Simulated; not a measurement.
## A computed series for Rh: response to strain

The reference is Rh in the fcc (Cu type) structure (space group Fm-3m, No. 225; a = 3.7816 Å; relaxed with 0.1 eV smearing). Axes: x, y, z lie along the cube axes.

Strains are applied to the cell and any free atomic positions relax.

Level of theory: PBEsol, no spin-orbit coupling.

Candidates:
(a) uniaxial strain ε_zz = +3.00 %
(b) uniaxial strain ε_zz = +1.00 %
(c) uniaxial strain ε_zz = +2.00 %
(d) uniaxial strain ε_zz = −1.50 %
(e) uniaxial strain ε_zz = −0.50 %

Notes on the quantities. energy relative to the base: free energy F.

### Question
Order them by energy relative to the base, highest first.

### Answer
(a) uniaxial strain ε_zz = +3.00 % (+17 meV/atom), (c) uniaxial strain ε_zz = +2.00 % (+7.5 meV/atom), (d) uniaxial strain ε_zz = −1.50 % (+4.6 meV/atom), (b) uniaxial strain ε_zz = +1.00 % (+1.9 meV/atom), (e) uniaxial strain ε_zz = −0.50 % (+0.5 meV/atom)

Whether these cells are dynamically stable was not tested. The final runs are not spin-polarised. Rh lies near a magnetic instability that expansion can trigger; it was not tested.
